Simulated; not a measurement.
# FeSi2, response to strain

Start from FeSi2 (space group P4/mmm, No. 123; a = 2.677 Å, c = 5.106 Å; not spin-polarised; relaxed with 0.1 eV smearing). Axes: x, y, z lie along a, b, c of the conventional cell.

Strains are applied to the cell and any free atomic positions relax; under biaxial strain the out-of-plane vector relaxes too.

Level of theory: PBEsol, spin-orbit coupling left out.

Notes on the quantities. pressure: mean of the normal stresses, compression positive; energy relative to the base: free energy F.

```csv
change,pressure,volume per atom,energy relative to the base,space group
base,0.0 GPa,12.20 Å³,0 meV/atom,P4/mmm (No. 123)
"biaxial strain +2.30 %, plane normal [001], relaxed out of plane",-5.6 GPa,12.65 Å³,–,P4/mmm (No. 123)
uniaxial strain ε_xx = −0.40 %,0.7 GPa,12.15 Å³,+0.2 meV/atom,Pmmm (No. 47)
uniaxial strain ε_yy = +0.67 %,-1.2 GPa,12.28 Å³,+0.6 meV/atom,Pmmm (No. 47)
tensor shear ε_xz = +0.81 %,0.0 GPa,12.20 Å³,+1.2 meV/atom,P2/m (No. 10)
tensor shear ε_xy = +1.95 %,0.3 GPa,12.20 Å³,+7.4 meV/atom,Cmmm (No. 65)
```

Stability against distortions was not tested. Seeded moments were not kept for the base. All final runs are without spin polarisation.
